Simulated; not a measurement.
Fluorite HgF2 was calculated with rVV10 (PAW).

Run with plane-wave cutoff 500 eV, scalar-relativistic PAW data made under PBE.

Computed at the level's own relaxed cell.

Task: Predict the volume per atom and lattice constant a.

Result: 
- volume per atom: 14.83 Å³/atom
- lattice constant a: 5.625 Å

Spin–orbit coupling is not included; it can shift volumes and moduli of such heavy elements.

Static lattice: no zero-point or thermal effects.

The result took roughly 15 core-seconds.
